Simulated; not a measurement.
Cell and atoms of amorphous C64:

```
C
1.0
    8.52012     0.00000     0.00000
    0.00000     8.52012     0.00000
    0.00000     0.00000     8.52012
C
64
Direct
  0.62166   0.23434   0.62853
  0.41010   0.95121   0.04420
  0.12454   0.90456   0.53599
  0.34843   0.22865   0.17830
  0.82464   0.79750   0.92299
  0.30033   0.07328   0.11925
  0.64460   0.07738   0.57318
  0.92149   0.55144   0.34962
  0.53678   0.44569   0.18558
  0.42050   0.67875   0.91455
  0.86644   0.41908   0.67593
  0.76745   0.31975   0.17685
  0.48258   0.32968   0.64710
  0.03454   0.67127   0.39350
  0.65820   0.82645   0.92753
  0.43326   0.54940   0.24523
  0.26728   0.51631   0.22843
  0.88474   0.15230   0.63828
  0.37734   0.52101   0.85101
  0.19253   0.63977   0.34320
  0.58230   0.95157   0.01510
  0.34064   0.80021   0.00288
  0.24296   0.44355   0.91867
  0.05142   0.36547   0.68088
  0.02122   0.58339   0.87928
  0.83144   0.87952   0.50525
  0.33490   0.27070   0.59643
  0.75492   0.58073   0.31720
  0.98912   0.39778   0.32050
  0.99189   0.81633   0.48069
  0.88109   0.65890   0.83844
  0.63769   0.69497   0.37686
  0.31969   0.72715   0.40391
  0.28026   0.85299   0.49909
  0.92435   0.28277   0.21278
  0.20348   0.51404   0.06846
  0.62475   0.57831   0.75941
  0.91730   0.90247   0.01144
  0.69575   0.46069   0.22366
  0.18067   0.35649   0.54761
  0.64720   0.21730   0.11926
  0.09977   0.45209   0.82080
  0.14791   0.06219   0.60750
  0.85509   0.04103   0.07615
  0.78922   0.55878   0.73880
  0.55660   0.95145   0.51529
  0.10686   0.63132   0.01739
  0.17645   0.78237   0.02851
  0.03964   0.17707   0.66337
  0.80394   0.02805   0.57498
  0.98083   0.13863   0.14324
  0.25462   0.33436   0.26782
  0.69079   0.06762   0.07221
  0.08001   0.90963   0.04063
  0.30780   0.10483   0.58852
  0.49228   0.47367   0.73764
  0.57082   0.70569   0.85809
  0.47264   0.66922   0.34606
  0.13838   0.34809   0.39283
  0.49906   0.29236   0.13609
  0.13153   0.05310   0.10938
  0.39488   0.96839   0.53566
  0.78160   0.28428   0.65602
  0.67424   0.82950   0.46395
```

All values below come from PBE-D3(BJ), scalar-relativistic without spin-orbit coupling (plane waves to 420 eV, PAW). Neutral PBE cell, which sets geometry, pressure and energy: sampling: a 2×2×2 Γ-centred mesh; Fermi-Dirac width 0.05 eV; no spin polarisation.

Preparation: random packing, a CHGNet melt and quench, and a DFT relaxation. The hot cell started wider than the set density and was brought back towards it in steps. It is the lowest in DFT energy of 2 quenches. It is a model cell: composition and starting density were chosen by hand, and all elements were melted together. The geometry includes D3(BJ) dispersion. Its density started from a set value of 2.97 and ended at 2.06 g/cm³. Cooling (nominally 410 K/ps over its main leg) ran many orders faster than in experiment, which tends to leave more defects and strain. Most atoms ended in buckled, defective graphite-like sheets of threefold-coordinated carbon, so the cell stands for layered disordered carbon and not for dense, diamond-like amorphous carbon. A cell of this size samples the disorder only roughly. The volume was free in the relaxation, at fixed shape.

**Question.** Give the pressure, the energy against reference phases and the spacing of the highest filled and lowest empty levels.

**Answer.** 
```json
{
 "Pressure on a 2×2×2 Γ-centred mesh": "0.04 GPa",
 "Largest force and stress component on that mesh (the relaxation ran on one k-point at (1/4, 1/4, 1/4))": "0.39 eV/Å and 8.0 GPa",
 "Energy relative to graphite (lowest mix at this level among the phases computed, not always the ambient ones)": "0.455 eV/atom",
 "Gap on a 2×2×2 Γ-centred mesh (PBE)": "within the smearing (under twice its width)"
}
```

**Question.** At PBE and the zone centre, how localised are the states just below and above the Fermi level (participation number: the atoms over which a state spreads)?

**Answer.** The highest filled state is spread over 23.3 atoms' worth, largest on C42, with weights by element (charge in smoothed Voronoi cells) C 1.00. The lowest empty state is spread over 21.4 atoms' worth, largest on C23, with weights by element (charge in smoothed Voronoi cells) C 1.00.

The levels at the Fermi energy are partly filled. A closed spacing in one fast-quenched cell at PBE doesn't show the material to be a metal.

Bonds are counted up to C-C 1.76 Å.
